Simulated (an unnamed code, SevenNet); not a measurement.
For SiNi2 (P6₃/mmc, No. 194, 6 atoms in the cell; start mp-507; a measured phase of this formula has another space group), the machine-learned potential SevenNet-0 (trained on PBE and PBE+U data) gives:

* **equilibrium lattice constant a**: 3.918 Å
* **lattice parameter c**: 4.937 Å

Q: What does r²SCAN in the unnamed code (plane waves, PAW) give for the same quantities?

A: 
- lattice constant a: 3.870 Å (drops by 1.2 %)
- lattice parameter c: 4.927 Å (shrinks by 0.2 %)

Changes are worked out from the printed values.

Unless a cell is named, each level is at its own relaxed cell (SevenNet-0 10.94, r²SCAN 10.65 Å³/atom).

The crystal itself was run without spin with r²SCAN; a magnetic state was not tried in these runs.

Caveats: the relaxation could not lower the start's symmetry, so the cell can be a saddle point above a distorted one (SevenNet-0, r²SCAN). The unnamed code's density-functional and Hartree–Fock values are scalar-relativistic unless marked +SOC, with PAW data made under PBE.

A start named mp-… is a Materials Project structure, which need not be a measured phase.

The unnamed code is a first-principles code.
